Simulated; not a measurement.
We look at the surface energy of the Au(111) slab, the mean of its two faces. Reaction: 7 Au (fcc) → cell A.

A: a slab of Au (fcc, Fm-3m) cut along (111), 7 atoms, hexagonal cell of 2.94 Å (7.5 Å²), symmetry P-3m1 within 0.02 Å, 14.4 Å thick under 16 Å of vacuum, in-plane vectors held at the crystal's; planes from bottom to top: Au × 7; all atoms within 0.5 Å of the crystal's sites, in a cell too small to show a reconstruction; spin state with PBE: run without spin.

Setting: static, neutral cells (PAW) whose structures rest at the PBE level. The program runs with its default PAW set. Other levels take these structures. The lattices are those relaxed with PBE, so at other levels the solids can be strained, which can shift their values. No value here holds a dispersion term: those computed with PBE (D3(BJ)) and r2SCAN (D4) are taken off, and the other levels ran without one. The runs are scalar-relativistic, without spin-orbit coupling.

Measured surface energy, not of this face alone: 1.50 J/m² (liquid surface tension extrapolated to 0 K by a phenomenological method; average over faces; as tabulated in Patra and co-workers, 2017, arXiv:1702.08515). It is no value for one ideal face, so it sets the scale and ranks no level.

**Question.** What do the levels (PBE, LDA, PBEsol, RPBE, r2SCAN) give beside the measured value?

**Answer.** 
```
Level   computed (J/m²)  computed less measured
------  ---------------  ----------------------
PBE                0.74                   -0.76
LDA                1.24                   -0.26
PBEsol             1.07                   -0.43
RPBE               0.52                   -0.98
r2SCAN             0.93                   -0.57
```

The levels shown span 0.72 J/m², from RPBE (0.52) to LDA (1.24).
